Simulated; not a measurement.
The parent structure is Ni in the fcc (Cu type) structure (space group Fm-3m, No. 225; a = 3.5206 Å; ferromagnetic; relaxed with 0.1 eV smearing). Axes: x, y, z lie along the cube axes.

Method: PBE, scalar-relativistic without spin-orbit coupling.

One thing is altered: uniaxial strain ε_xx = +1.19 %, all other strain components held at zero, atoms relaxed at fixed cell.

Task: Predict the stress tensor and what it implies for the stiffness.

Result: Stress of the strained cell less that of the base (GPa, compression positive):
```
   -3.2     0.0     0.0
    0.0    -1.8     0.0
    0.0     0.0    -1.8
```

Then −Δσ_ii/ε with ε = 0.0119 gives relaxed-ion elastic constants: C11 ≈ 267 GPa, C12 ≈ 150 GPa and C13 ≈ 150 GPa.

The magnetic state is the one reached from the starting moments; the real material's order can differ, and small cells can't hold many antiferromagnetic ones. Whether these cells are dynamically stable was not tested.
